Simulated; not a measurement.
# Step by step: formation energy of TaSe2 (P6₃/mmc) from the elements

Subject: the formation energy of TaSe2 (P6₃/mmc) from the elements. Reaction: 2 Se (P3₁21) + Ta (bcc) → TaSe2 (P6₃/mmc). The sign is products less reactants. The value is per atom of the solid.

TaSe2 (P6₃/mmc), 6 atoms in the cell; this is a cell whose start was taken from, or built on, an entry of a structure database, and that this text hasn't matched to a measured one; metallic (partly filled levels) with PBE. Conventional cell: a = b = 3.425 Å, c = 12.364 Å, α = β = 90.00°, γ = 120.00°.

Setting: static, neutral cells (PAW) whose structures rest at the PBE+D3(BJ) level. The program runs with its PAW set soft_1. Other levels take these structures. The lattices are those relaxed with PBE+D3(BJ), so at other levels the solids can be strained, which adds to the spread. Space groups of crystals are read within 0.01 Å. The runs are scalar-relativistic, without spin-orbit coupling.

Total energies of the cells in eV, at zero smearing width. They compare only within one column; the weights balance every element.

| cell | atoms | weight | PBE+D3(BJ) | LDA |
|---|---|---|---|---|
| TaSe2 (P6₃/mmc) | 6 | +1 | -41750.36636 | -40904.80998 |
| Se (P3₁21) | 3 | −4/3 | -16408.24948 | -16149.77088 |
| Ta (bcc) | 1 | −2 | -9933.89558 | -9683.35082 |

PBE+D3(BJ): (-41750.36636) − 4/3 × (-16408.24948) − 2 × (-9933.89558) = -4.909 eV; dividing by 6 atoms gives -0.82 eV/atom.

LDA: (-40904.80998) − 4/3 × (-16149.77088) − 2 × (-9683.35082) = -5.080 eV; dividing by 6 atoms gives -0.85 eV/atom.

What follows from the PBE+D3(BJ) value: A formula unit of TaSe2 has 3 atoms, so it forms with -0.8182 × 3 = -2.455 eV, or -236.9 kJ/mol at 96.485 kJ/mol per eV.
